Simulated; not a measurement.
# Point defects in ZnSiP2

The parent structure is a 16-atom supercell of ZnSiP2 in the chalcopyrite structure (space group I-42d, No. 122; a = 5.378 Å, c = 10.466 Å) at its relaxed geometry.

One neutral defect a cell, atoms relaxed at fixed cell.

Computed with DFT with r2SCAN, PAW potentials and a 500 eV plane-wave cutoff, scalar-relativistic without spin-orbit coupling.

```csv
change,pressure,largest displacement of a host atom from its site in the perfect cell
perfect supercell,0.0 GPa,–
H interstitial (started 2.16 Å from the nearest host atom),1.0 GPa,0.12 Å
Al on a P site,2.9 GPa,0.26 Å
"P on a Zn site (antisite), symmetric start",0.5 GPa,0.07 Å
"P vacancy, symmetric start",-0.9 GPa,0.35 Å
Sn on a Si site,4.4 GPa,0.21 Å
```

Other magnetic orders, which the real material may have, were not ruled out. In so small a cell the defect repeats every few ångströms: this is an ordered compound, not a dilute defect. A case with no gap was solved on a k-mesh chosen for an insulator, which is coarse for it. Defects with a symmetric start kept the site's symmetry and may sit on a saddle; the others started slightly shaken. Starting moments died away, wholly or in part, for H interstitial (started 2.16 Å from the nearest host atom), Al on a P site, P on a Zn site (antisite) and Sn on a Si site; another magnetic solution may exist.
